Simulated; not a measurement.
## Response to strain in MgSe

Take MgSe in the rock salt structure (space group Fm-3m, No. 225) as the base.

```xyz
2
Lattice="0.0000 2.7540 2.7540 2.7540 0.0000 2.7540 2.7540 2.7540 0.0000" Properties=species:S:1:pos:R:3 pbc="T T T"
Mg     0.0000     0.0000     0.0000
Se     2.7540     2.7540     2.7540
```

Strains are applied to the cell and any free atomic positions relax.

Computed with an electronic-structure code, PBE, PAW, cutoff 420 eV, without spin-orbit coupling.

Candidates:
(a) isotropic strain +1.00 %
(b) isotropic strain −0.50 %
(c) isotropic strain −1.50 %
(d) isotropic strain +2.50 %
(e) isotropic strain +2.00 %

Notes on the quantities. energy relative to the base: free energy F.

Q: Order them by energy relative to the base, lowest first.

A: (b) isotropic strain −0.50 % (+0.9 meV/atom), (a) isotropic strain +1.00 % (+3.4 meV/atom), (c) isotropic strain −1.50 % (+8.4 meV/atom), (e) isotropic strain +2.00 % (+13 meV/atom), (d) isotropic strain +2.50 % (+21 meV/atom)

Stability against distortions was not tested.
